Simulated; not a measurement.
The parent structure is Ge in the diamond structure (space group Fd-3m, No. 227).

```
Ge
1.0
    0.00000     2.88111     2.88111
    2.88111     0.00000     2.88111
    2.88111     2.88111     0.00000
Ge
2
Direct
  0.50000   0.50000   0.50000
  0.75000   0.75000   0.75000
```

Cartesian axes are those of the cell as printed.

All numbers come from PBE (PAW, spin-orbit coupling left out), earlier PAW set.

Before the change:

Pressure: 0.0 GPa
Shortest interatomic distance: 2.495 Å
Band gap: zero

Now apply this change: biaxial strain −4.24 %, plane normal [110], relaxed out of plane (Cartesian); in-plane vectors clamped, the third vector and the atoms free.

**Question.** Predict the new pressure.

**Answer.** The pressure (mean of the normal stresses, compression positive) goes from zero to 4.4 GPa.

**Question.** What happens to the energy relative to the base?

**Answer.** The energy rises by 40 meV/atom.

**Question.** How does this affect the shortest interatomic distance?

**Answer.** The shortest interatomic distance shrinks by 0.0716 Å, from 2.495 Å to 2.424 Å.

**Question.** Predict the new band gap.

**Answer.** The band gap stays zero.

Stability against distortions was not tested. The zero or small gap of Ge can change with the level of theory.
